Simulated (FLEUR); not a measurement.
## Several settings converged on WSi2 (I4mm, 3 atoms in the cell)

```
WSi2
1.0
   -1.60018     1.60018     3.90326
    1.60018    -1.60018     3.90326
    1.60018     1.60018    -3.90326
Si W
2 1
Direct
  0.67141   0.67141   0.00000
  0.33500   0.33500   0.00000
  0.00000   0.00000   0.00000
```

Base method: PBE, all-electron FLAPW (FLEUR), scalar-relativistic valence.

Base settings: Kmax = 4.5 1/bohr; GmaxXC = 18 1/bohr; xcFunctional = pbe; jspins = 1; l_soc = F; mode = hist; fermiSmearingEnergy = 0.00367493 Htr; mesh (inpgen div1-3) = 7 7 7; inpgen gamma flag = false; Gmax = 18 1/bohr.

**The k-point mesh**

Moved along: kpt_gamma.

The second cell is the first with its lattice scaled by 0.98.

Only quantities that move along the ladder and can be compared are tabulated.

```tsv
kpt_div	free energy less the last step's (meV/atom)	energy of the compressed cell less the first (meV/atom)	largest difference of a force vector from the last step's (eV/Å)
2 2 2	142.57	75.43	0.383
4 4 4	12.04	70.30	0.197
6 6 6	-1.33	67.65	0.016
7 7 7	-0.14	68.10	0.001
8 8 8	0.00	68.25	0.000
```

Coarsest kpt_div that holds the forces within 0.005 eV/Å of the last step, with all finer ones: 7 7 7; the step before is off by 0.016 eV/Å. This agreement does not show converged forces: the largest force is 0.601 eV/Å at 7 7 7 but 0.572 eV/Å on the denser 10 10 10 mesh of the shifted ladder below, so 8 8 8 is too coarse a reference for this tolerance.

Coarsest kpt_div that holds the energy of the compressed cell less the first within 1 meV/atom of the last step, with all finer ones: 6 6 6; the step before is off by 2.1 meV/atom.

Coarsest kpt_div that holds the free energy within 2 meV/atom of the last step, with all finer ones: 6 6 6; the step before is off by 12 meV/atom.

The energy difference between the two cells stays within 1 meV/atom of the last step's from 6 6 6 on, the total only from 7 7 7 on: much of the error is common to both cells and cancels.

**Shifted k-point meshes**

Only quantities that move along the ladder and can be compared are tabulated.

```tsv
kpt_div	free energy less the last step's (meV/atom)	largest difference of a force vector from the last step's (eV/Å)
2 2 2	385.86	1.464
4 4 4	22.49	0.175
6 6 6	0.26	0.016
10 10 10	0.26	0.005
12 12 12	0.00	0.000
```

Coarsest kpt_div that holds the forces within 0.02 eV/Å of the last step, with all finer ones: 6 6 6; the step before is off by 0.17 eV/Å.

Coarsest kpt_div that holds the free energy within 1 meV/atom of the last step, with all finer ones: 6 6 6; the step before is off by 22 meV/atom.

**The k-point mesh at a smearing width of 0.02 eV**

In this ladder: fermiSmearingEnergy = 0.00073499 Htr.

Only quantities that move along the ladder and can be compared are tabulated.

| kpt_div | free energy less the last step's (meV/atom) | largest difference of a force vector from the last step's (eV/Å) |
|---|---|---|
| 5 5 5 | 6.01 | 0.042 |
| 7 7 7 | 0.40 | 0.033 |
| 11 11 11 | 0.20 | 0.040 |
| 13 13 13 | 0.00 | 0.000 |

Coarsest kpt_div that holds the forces within 0.02 eV/Å: not settled: the last two steps still differ by 0.040 eV/Å, over half the tolerance, so the ladder does not show it.

Coarsest kpt_div that holds the free energy within 1 meV/atom of the last step, with all finer ones: 7 7 7; the step before is off by 6.0 meV/atom.

On the base run: the starting cell has typed, rounded lattice constants, without a prior relaxation at this level. Its lattice was rescaled by up to half a per cent. One atom was moved a little off its site on purpose. Spin polarisation is off. Values depend on the basis (sphere radii, cutoffs, local orbitals), which need not be converged.
